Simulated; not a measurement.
An input (PBEsol, without spin-orbit coupling, earlier PAW set):

Input:
```yaml
crystal:
  lattice:
    - [3.1950746104, 0, 0]
    - [-1.5975373052, 2.7670157796, 0]
    - [0, 0, 6.5559438585]
  atoms:
    - { symbol: Zr, position: [0.6666666667, 0.3333333333, 0.9664511357] }
    - { symbol: Zr, position: [0.3333333333, 0.6666666667, 0.4664511357] }
    - { symbol: O, position: [0.6666666667, 0.3333333333, 0.6587488643] }
    - { symbol: O, position: [0.3333333333, 0.6666666667, 0.1587488643] }
basis: { ecutwfc: 420, ecutrho_ratio: 4, xc_grid: 2, fft_grid_basis: typed }
kpoints: { mp_grid: { grid: [17, 17, 7] } }
hamiltonian:
  xc: pbesol
  dispersion: none
  pseudopotentials: { paw: { folder: ./paw }, kind: paw }
scf: { occupations: { method: fermi_dirac, width: 0.05 }, convergence: { dr2_threshold: 0.0000000004 } }
output: { forces: true, stress: true }
checkpoint: { write: state.ck, write_every: 1000 }
```

Which symmetry and how many k-points will the program report, and about how many plane waves at Γ?

Space group P63mc (ITA 186) with 12 operations, k-points 132 of 2023, and 1125 plane waves at Γ.

Whether these cells are dynamically stable was not tested. The final runs are not spin-polarised. The cell was made from ZnO by this change: Zn → Zr; the result is a hypothetical phase, not in the database extracts checked. ZrO changed shape or symmetry markedly on relaxing and may have left the parent's structure type.
